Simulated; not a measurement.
Cell of (GaP)17/(GaAs)1 wurtzite (0001) superlattice on GaAs (GaP and GaAs held in this type, which need not be the stable form), with its geometry taken from a PBE run:

```yaml
crystal:
  lattice:
    - [4.04958, 0.00000, 0.00000]
    - [-2.02479, 3.50704, 0.00000]
    - [0.00000, 0.00000, 56.98134]
  atoms:
    - { symbol: Ga, position: [0.33333, 0.66667, 0.99929] }
    - { symbol: P, position: [0.33333, 0.66667, 0.04139] }
    - { symbol: Ga, position: [0.66667, 0.33333, 0.05463] }
    - { symbol: P, position: [0.66667, 0.33333, 0.09679] }
    - { symbol: Ga, position: [0.33333, 0.66667, 0.11001] }
    - { symbol: P, position: [0.33333, 0.66667, 0.15217] }
    - { symbol: Ga, position: [0.66667, 0.33333, 0.16540] }
    - { symbol: P, position: [0.66667, 0.33333, 0.20756] }
    - { symbol: Ga, position: [0.33333, 0.66667, 0.22078] }
    - { symbol: P, position: [0.33333, 0.66667, 0.26294] }
    - { symbol: Ga, position: [0.66667, 0.33333, 0.27616] }
    - { symbol: P, position: [0.66667, 0.33333, 0.31832] }
    - { symbol: Ga, position: [0.33333, 0.66667, 0.33154] }
    - { symbol: P, position: [0.33333, 0.66667, 0.37370] }
    - { symbol: Ga, position: [0.66667, 0.33333, 0.38692] }
    - { symbol: P, position: [0.66667, 0.33333, 0.42907] }
    - { symbol: Ga, position: [0.33333, 0.66667, 0.44230] }
    - { symbol: P, position: [0.33333, 0.66667, 0.48445] }
    - { symbol: Ga, position: [0.66667, 0.33333, 0.49767] }
    - { symbol: P, position: [0.66667, 0.33333, 0.53982] }
    - { symbol: Ga, position: [0.33333, 0.66667, 0.55305] }
    - { symbol: P, position: [0.33333, 0.66667, 0.59520] }
    - { symbol: Ga, position: [0.66667, 0.33333, 0.60842] }
    - { symbol: P, position: [0.66667, 0.33333, 0.65058] }
    - { symbol: Ga, position: [0.33333, 0.66667, 0.66380] }
    - { symbol: P, position: [0.33333, 0.66667, 0.70596] }
    - { symbol: Ga, position: [0.66667, 0.33333, 0.71918] }
    - { symbol: P, position: [0.66667, 0.33333, 0.76134] }
    - { symbol: Ga, position: [0.33333, 0.66667, 0.77457] }
    - { symbol: P, position: [0.33333, 0.66667, 0.81672] }
    - { symbol: Ga, position: [0.66667, 0.33333, 0.82995] }
    - { symbol: P, position: [0.66667, 0.33333, 0.87211] }
    - { symbol: Ga, position: [0.33333, 0.66667, 0.88534] }
    - { symbol: P, position: [0.33333, 0.66667, 0.92752] }
    - { symbol: Ga, position: [0.66667, 0.33333, 0.94064] }
    - { symbol: As, position: [0.66667, 0.33333, 0.98442] }
```

The numbers are results of r2SCAN (plane waves to 500 eV, PAW), not measurements. Spin–orbit coupling is left out. Its k-point mesh 9×9×1, Fermi–Dirac width 0.01 eV.

Q: Give the plane-averaged electrostatic potential energy of an electron along the normal (the smooth PAW potential), about its mean over the cell.

A: 
```
z (Å) | V (eV)
    0.000 | ############ -1.70
    0.660 | ####################### 2.97
    1.319 | ############################# 5.47
    1.979 | ############# -1.51
    2.506 |  -6.62
    3.166 | ############ -1.82
    3.825 | ####################### 3.01
    4.485 | ############################# 5.43
    5.144 | ############ -1.66
    5.804 | # -6.44
    6.331 | ############ -1.75
    6.991 | ######################## 3.10
    7.650 | ############################# 5.41
    8.310 | ############ -1.80
    8.969 | # -6.40
    9.629 | ############## -0.77
   10.156 | ######################## 3.18
   10.816 | ############################# 5.38
   11.475 | ############ -1.95
   12.135 | # -6.35
   12.794 | ############### -0.71
   13.454 | ########################### 4.34
   14.113 | ############################ 4.72
   14.641 | ########### -2.09
   15.301 | # -6.31
   15.960 | ############### -0.65
   16.620 | ########################### 4.41
   17.279 | ########################### 4.65
   17.939 | ####### -3.97
   18.466 | # -6.25
   19.126 | ############### -0.58
   19.785 | ########################### 4.47
   20.445 | ########################### 4.58
   21.104 | ###### -4.09
   21.764 | #### -5.15
   22.291 | ############### -0.52
   22.951 | ########################### 4.54
   23.610 | ########################### 4.50
   24.270 | ###### -4.22
   24.929 | #### -5.05
   25.589 | ################# 0.41
   26.248 | ############################# 5.26
   26.776 | ########################### 4.42
   27.435 | ###### -4.34
   28.095 | #### -4.95
   28.754 | ################# 0.48
   29.414 | ############################# 5.30
   30.073 | ####################### 2.98
   30.601 | ##### -4.46
   31.261 | ##### -4.85
   31.920 | ################## 0.55
   32.580 | ############################# 5.33
   33.239 | ####################### 2.84
   33.899 | ## -5.85
   34.558 | ######## -3.37
   35.086 | ################## 0.62
   35.745 | ############################# 5.35
   36.405 | ####################### 2.71
   37.064 | ## -5.93
   37.724 | ######## -3.27
   38.383 | #################### 1.68
   38.911 | ############################# 5.38
   39.570 | ###################### 2.58
   40.230 | ## -6.01
   40.889 | ######### -3.17
   41.549 | #################### 1.76
   42.208 | ############################## 5.57
   42.736 | ###################### 2.44
   43.396 | ## -6.08
   44.055 | ######### -3.07
   44.715 | ##################### 1.84
   45.374 | ############################## 5.57
   46.034 | ################# 0.35
   46.693 |  -6.67
   47.221 | ######### -2.98
   47.880 | ##################### 1.91
   48.540 | ############################## 5.57
   49.199 | ################# 0.20
   49.859 |  -6.69
   50.518 | ############ -1.73
   51.046 | ##################### 1.99
   51.705 | ############################## 5.56
   52.365 | ################ 0.04
   53.024 |  -6.75
   53.684 | ############ -1.65
   54.343 | ######################## 3.30
   54.871 | ############################## 5.75
   55.530 | ###################### 2.24
   56.190 | ################ 0.06
   56.849 | ########## -2.59
```
